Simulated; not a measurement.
## Energy of GaP in a hypothetical litharge-type structure (space group No. 129) less that of zinc-blende GaP, by level of theory

No measured value is used here.

```json
[
 {"level (code)": "PBE", "value (meV/atom)": "___"},
 {"level (code)": "PBEsol", "value (meV/atom)": "560"},
 {"level (code)": "PBE-D3(BJ)", "value (meV/atom)": "565"}
]
```

### Question
Fill in the missing entries.

### Answer

- PBE, value (meV/atom): 614

Each level is taken at its own relaxed cell. The program's density-functional and Hartree–Fock values are scalar-relativistic unless marked +SOC, with PAW data made under PBE.
